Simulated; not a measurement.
System: FeGe2 (I4/mcm, No. 140; structure not from a measured cell). Method: r²SCAN (PAW).

Settings: plane-wave cutoff 500 eV, 10×10×10 k mesh, Fermi–Dirac smearing 0.05 eV, ferromagnetic order (Fe moments parallel), scalar-relativistic PAW data made under PBE.

Cell (relaxed at this level):

Space group I4/mcm (No. 140); a = 5.9275 Å, b = 5.9275 Å, c = 4.9087 Å, α = 90.00°, β = 90.00°, γ = 90.00°

```
atom  site  symmetry       x       y       z
----  ----  --------  ------  ------  ------
Fe      4a       422  0.0000  0.0000  0.2500
Ge      8h      m.2m  0.1546  0.3454  0.0000
```
(The calculation used a cell of 6 atoms; values per cell refer to that cell.)

Question: What does this level give for the magnetic moment (largest site, within a sphere)?

Answer: 
- magnetic moment (largest site, within a sphere) = 1.99 μB

The run finds no gap.

Note: the ferromagnetic order was assumed, not searched for or taken from measurement, and real FeGe2 is antiferromagnetic at low temperature; the relaxation could not lower the start's symmetry, so the cell can be a saddle point above a distorted one.

Moments are spin moments.

The computed numbers hold no vibrational or temperature effects.

It cost very roughly 11 core-minutes of CPU time.
